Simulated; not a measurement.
**A series of runs on CdSe (P6_3mc, 8 atoms in the cell)**

```yaml
crystal:
  lattice:
    - [4.42816, 0.00000, 0.00000]
    - [-2.21408, 3.83490, 0.00000]
    - [0.00000, 0.00000, 14.49665]
  atoms:
    - { symbol: Cd, position: [0.00000, 0.00000, 0.00000] }
    - { symbol: Cd, position: [0.00000, 0.00000, 0.50000] }
    - { symbol: Cd, position: [0.66667, 0.33333, 0.75018] }
    - { symbol: Cd, position: [0.33333, 0.66667, 0.25018] }
    - { symbol: Se, position: [0.00000, 0.00000, 0.81216] }
    - { symbol: Se, position: [0.00000, 0.00000, 0.31216] }
    - { symbol: Se, position: [0.66667, 0.33333, 0.56329] }
    - { symbol: Se, position: [0.33333, 0.66667, 0.06329] }
```

Base run A: the program with LDA (PW92), default PAW files made with PBE, self-consistent single point.

Its settings: kpoints.mp_grid.grid = 8 8 2; hamiltonian.xc = lda; hamiltonian.pseudopotentials = {kind: paw} (the program's default PAW files); scf.occupations.method = fermi_dirac; scf.occupations.width = 0.136 eV.

The starting cell was generated: these elements placed on a structure prototype, without a prior relaxation; it need not be a known phase or ordering of this composition. Its lattice was rescaled by a random factor within 2.5 % of one. In the base run, with a pressure of about -5 GPa the cell is away from its equilibrium volume at this level. The program's pressure includes its estimate of the finite-basis (Pulay) stress. A gap is left out here, as mesh or smearing make it unsure.

Run A gave: pressure (GPa) -5.42; largest force (eV/Å) 0.076.

Runs:
- B: hamiltonian.xc: lda → pbe [PBE]
- C: hamiltonian.xc: lda → pbesol [PBEsol]
- D: hamiltonian.xc: lda → rpbe [RPBE]
- E: hamiltonian.xc: lda → revpbe [revPBE]
- F: hamiltonian.xc: lda → blyp [BLYP]
- G: hamiltonian.xc: lda → r2scan [r2SCAN]

Q: What does run G change against A?

A: The pressure goes from -5.42 to -2.86 GPa and the largest force moves little (0.076 to 0.079 eV/Å).

Q: What does run B change against A?

A: The pressure goes from -5.42 to -1.39 GPa and the largest force moves little (0.076 to 0.077 eV/Å).

Q: What does run C change against A?

A: The pressure goes from -5.42 to -3.77 GPa and the largest force stays at 0.076 eV/Å.

```
run  pressure (GPa)  largest force (eV/Å)
---  --------------  --------------------
A             -5.42                 0.076
B             -1.39                 0.077
C             -3.77                 0.076
D              0.35                 0.077
E             -0.11                 0.077
F              1.02                 0.078
G             -2.86                 0.079
```

Keys are those of the program.
